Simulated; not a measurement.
Take Mg in the hcp (Mg type) structure (space group P6_3/mmc, No. 194; a = 3.175 Å, c = 5.185 Å) as the base.

Level of theory: r2SCAN (PAW, no SOC), earlier PAW set.

One change was made to it. Results:

The c/a ratio goes up by 0.019 to 1.652; the shortest interatomic distance falls by 0.358 Å (3.175 Å → 2.817 Å). The small change in c/a is within the effect of the k-mesh: the base cell is from a 17×17×9 mesh, and on a 12×12×6 mesh Mg relaxes to about a = 3.190 Å, c = 5.126 Å. The fall in distance is far larger than that effect.

Q: Name the change that was made.
A. Mg → Sc
B. Mg → Al
C. Mg → Y

A: B, Mg → Al. For comparison, the c/a ratio in the other runs: Mg → Y gives 1.547; Mg → Sc gives 1.560.

Whether these cells are dynamically stable was not tested. For Al in this form, whether it has been made was not checked. All final runs are without spin polarisation. This is not the structure that Al has at room temperature and ambient pressure.
